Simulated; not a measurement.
# A computed series for Tl: pressure series

The reference is Tl in the hcp (Mg type) structure (space group P6_3/mmc, No. 194; a = 3.4583 Å, c = 5.5234 Å).

Cell and atoms are relaxed at each pressure.

Level of theory: PBEsol, PAW, cutoff 420 eV, no SOC.

```
pressure (GPa)  volume per atom (Å³/atom)
--------------  -------------------------
-2                                 30.491
0                                  28.604
0.9                                27.886
2.1                                27.147
4.5                                25.950
9                                  24.335
15                                 22.833
22.5                                    ?
30                                 20.493
```

Question: Fit the third-order Birch–Murnaghan form P(V) = (3B₀/2)[(V₀/V)^(7/3) − (V₀/V)^(5/3)]·[1 + (3/4)(B₀′ − 4)((V₀/V)^(2/3) − 1)] (squares taken in P) to the rows shown and predict the withheld row.

Answer: Least squares on the printed values gives V₀ = 28.558 Å³/atom, B₀ = 36.1 GPa, B₀′ = 5.5; this predicts 21.497 Å³/atom, and the run gives 21.496 Å³/atom, in agreement.

Load acts through the strain it causes; cell and atoms are relaxed under it. No phonon test of stability was made. Competing high-pressure phases were not computed.
